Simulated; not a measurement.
## Worked sum: energy change on adding N to slab B from N2 (gas)

This concerns the energy change on adding N to slab B from N2 (gas). Reaction: cell B + 1/2 N2 (gas) → cell A. The sign is products less reactants.

A: a slab of TiN (rock salt, Fm-3m) cut along (100), 65 atoms, square cell of 8.49 Å (72.1 Å²), symmetry Pm within 0.02 Å, 8.7 Å thick under 16 Å of vacuum, in-plane vectors held at the crystal's; planes from bottom to top: Ti8N8 × 3 | Ti7N8 | Ti | N, its two faces unlike (dipole correction applied); added, foreign or displaced atoms, above the top plane: N bound to 1 Ti at 1.66 Å; partly filled levels (a metallic host or states in the gap) with PBE; against B it holds N more, on a cell with 16 atoms a plane. Spin state of A with PBE: net moment 0.1 μB a cell.

B: a slab of TiN (rock salt, Fm-3m) cut along (100), 64 atoms, square cell of 8.49 Å (72.1 Å²), symmetry P4/nmm within 0.02 Å, 6.4 Å thick under 16 Å of vacuum, in-plane vectors held at the crystal's; planes from bottom to top: Ti8N8 × 4; all atoms within 0.5 Å of the crystal's sites, so no reconstruction; partly filled levels (a metallic host or states in the gap) with PBE; spin state with PBE: run without spin.

Setting: static, neutral cells (PAW) whose structures rest at the PBE level. The program runs with its default PAW set. Other levels take these structures. The lattices are those relaxed with PBE, so at other levels the solids can be strained, which adds to the spread. Larger cells are relaxed from a start prepared with the learned potential CHGNet, on a coarser mesh till forces fall under 0.03 eV/Å, which some starts already meet. A dispersion term (D3(BJ), or D4 for r2SCAN) was computed beside these levels and is taken off wherever the name lacks it. Spin states are those reached from the starting moments, not proven ground states. Cell A has symmetry Pm within 0.02 Å and got no random move, so less symmetric positions, which may lie lower, weren't tried.

Total energies of the cells in eV, at zero smearing width. They compare only within one column; the weights balance every element.

| cell | atoms | weight | r2SCAN | r2SCAN+D4 |
|---|---|---|---|---|
| A: TiN(100) slab with N added or displaced | 65 | +1 | -92947.48521 | -92953.19301 |
| B: TiN(100) slab | 64 | −1 | -92564.56648 | -92570.23164 |
| N2 (gas) | 2 | −1/2 | -769.61785 | -769.62015 |

r2SCAN: (-92947.48521) − (-92564.56648) − 1/2 × (-769.61785) = 1.890 eV.

r2SCAN+D4: (-92953.19301) − (-92570.23164) − 1/2 × (-769.62015) = 1.849 eV.

What follows from the r2SCAN value: Per mole of the reaction as written, 1.890 eV × 96.485 = 182.4 kJ.
